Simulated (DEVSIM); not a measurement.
abrupt GaP p-n junction

Structure: abrupt GaP p-n junction, at 300 K.

```
layer (left to right)  material  thickness (μm)  Nd (cm⁻³)  Na (cm⁻³)  τn (s)  τp (s)
---------------------  --------  --------------  ---------  ---------  ------  ------
1                           GaP            2.70          -       2e15  8.4e-7  8.4e-7
2                           GaP            1.50     4.1e15          -  8.4e-7  8.4e-6
```

Left contact: ohmic. Right contact: ohmic. Voltage is applied to the left contact. Recombination: SRH at mid-gap. Mobility is μmin + (μ − μmin)/(1 + (N/Nref)^α).

This is a model device: material constants are rounded textbook-type values typed into the input, and sizes, dopings and lifetimes were drawn at random. Values at 300 K.

```csv
parameter,GaP
gap (eV),2.26
affinity (eV),3.8
permittivity,11.1
Nc (cm⁻³),1.8e19
Nv (cm⁻³),1.9e19
μn (cm²/Vs),250
μp (cm²/Vs),150
"μn,min",10
"μp,min",10
"Nref,n",4.4e18
"Nref,p",1e18
αn,0.8
αp,0.85
```

Simulated with DEVSIM: 1D drift-diffusion, Boltzmann statistics, complete ionisation; no tunnelling, impact ionisation, image-force lowering or self-heating.

The potential step across the device at zero bias is 1.806 V, the largest field in the device at zero bias comes out as 28000 V/cm and the dark forward voltage at 1 A/cm² comes out as 1.727 V. The dark forward voltage at 100 A/cm² comes out as 1.973 V.

Dark forward current:

| V (V) | J (A/cm²) |
|---|---|
| 0.50 | 1.2e-14 |
| 0.80 | 4.5e-12 |
| 0.90 | 3.3e-11 |
| 1.05 | 6.6e-10 |
| 1.15 | 5.2e-9 |
| 1.30 | 1.9e-7 |
| 1.40 | 4.9e-6 |
| 1.55 | 0.0013 |
| 1.70 | 0.40 |
| 1.80 | 9.0 |
| 1.95 | 82 |
| 2.05 | 180 |
| 2.20 | 380 |
| 2.35 | 630 |
| 2.45 | 820 |
| 2.60 | 1100 |
| 2.70 | 1300 |
| 2.85 | 1600 |
| 2.95 | 1700 |
| 3.10 | 2000 |

Small-signal capacitance in reverse bias (quasi-static):

```json
[
 {"V (V)": "-0.2", "C (nF/cm²)": "7.36"},
 {"V (V)": "-0.5", "C (nF/cm²)": "6.85"},
 {"V (V)": "-1", "C (nF/cm²)": "6.20"},
 {"V (V)": "-1.5", "C (nF/cm²)": "5.70"},
 {"V (V)": "-2", "C (nF/cm²)": "5.31"},
 {"V (V)": "-3", "C (nF/cm²)": "4.72"},
 {"V (V)": "-4", "C (nF/cm²)": "4.29"},
 {"V (V)": "-5", "C (nF/cm²)": "3.96"},
 {"V (V)": "-6.5", "C (nF/cm²)": "3.58"},
 {"V (V)": "-8", "C (nF/cm²)": "3.29"},
 {"V (V)": "-10", "C (nF/cm²)": "3.00"}
]
```
